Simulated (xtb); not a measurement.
xtb 6.7.1, GFN2-xTB: Ti(OMe)3(NEtMe) (CC[N](C)[Ti]([O]C)([O]C)[O]C), 28 atoms. The geometry is a generated start, not checked to be a minimum at this level.

```yaml
method: GFN2-xTB
"--acc": 1 (default)
"--etemp (K)": 300 (default)
detailed input (--input): "none: ANC optimiser, Lindh (1995) Hessian, microcycle=20, maxdispl=1.0, hlow=0.01 (default)"
basis_functions: 67
valence_electrons: 68
```

```xyz
28

Ti     0.3781     0.6773    -0.4663
O     -0.7740     1.8210    -1.1191
C     -1.7006     2.4351    -0.2833
H     -1.1923     3.0177     0.5069
H     -2.3313     3.1224    -0.8723
H     -2.3513     1.6789     0.1934
O      1.3399    -0.1087    -1.6804
C      1.3104     0.1746    -3.0401
H      1.5759     1.2294    -3.2295
H      2.0355    -0.4659    -3.5683
H      0.3077    -0.0179    -3.4605
O      1.3647     1.3737     0.7779
C      2.7035     1.1190     1.0425
H      3.2695     0.9446     0.1081
H      3.1505     1.9779     1.5683
H      2.8125     0.2294     1.6868
N     -0.6913    -0.6245     0.3119
C     -1.2399    -1.5377    -0.6749
C     -0.2286    -1.2994     1.5076
C     -1.3767    -1.8348     2.3790
H     -2.1199    -2.0682    -0.2833
H     -0.4955    -2.2959    -0.9902
H     -1.5561    -0.9594    -1.5533
H      0.4502    -2.1427     1.2522
H      0.3296    -0.5621     2.1032
H     -1.8853    -2.6634     1.8926
H     -0.9905    -2.1835     3.3338
H     -2.0945    -1.0367     2.5572
```

Charge 0 and multiplicity 1 are set for this test and not shown to be the ground state.

The structure is relaxed from this start with --opt LEVEL for the levels crude, sloppy, loose, lax, normal, tight, vtight, extreme, once each. Up to the end of the extreme run atoms move by at most 1.2 Å along an axis.

Q: What is the loosest level that ends within 1 meV of the extreme run, and how many cycles does it take?

A: tight: 62 cycles against 91, ending 0.16 meV above.

```tsv
level	cycles	energy above the extreme run (meV)	gradient norm (eV/Å)
crude	1	39	0.13
sloppy	1	39	0.13
loose	1	39	0.13
lax	2	38	0.057
normal	45	2.6	0.034
tight	62	0.16	0.021
vtight	85	0.011	0.0026
extreme	91	—	0.0013
```
